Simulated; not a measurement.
Start from SnTe in the rock salt structure (space group Fm-3m, No. 225; a = 6.4093 Å). Axes: x, y, z lie along the cube axes.

The values are results of PBE, PAW, 420 eV (spin-orbit coupling left out), not measurements.

Strains are applied to the cell and any free atomic positions relax.

One change was made to it. Results:

The energy rises by 2.0 meV/atom; the band gap goes from 0.05 eV to zero; the shortest interatomic distance is still 320.5 pm; the pressure (mean of the normal stresses, compression positive) remains 0.0 GPa.

Which change produced these results?
(A) tensor shear ε_xy = +0.86 %
(B) tensor shear ε_xy = +1.71 %
(C) tensor shear ε_xy = +0.29 %
(D) tensor shear ε_xy = +0.57 %

B, tensor shear ε_xy = +1.71 %. For comparison, the energy relative to the base in the other runs: tensor shear ε_xy = +0.86 % gives +0.5 meV/atom; tensor shear ε_xy = +0.29 % gives +0.1 meV/atom; tensor shear ε_xy = +0.57 % gives +0.2 meV/atom.

Spin-orbit coupling, missing from the scalar runs, can matter with Te. No phonon test of stability was made. The final runs are not spin-polarised. Gaps under 0.05 eV, about the width of the smearing, are given as zero. A zero or small gap of SnTe can be the functional's error rather than a property of the material.
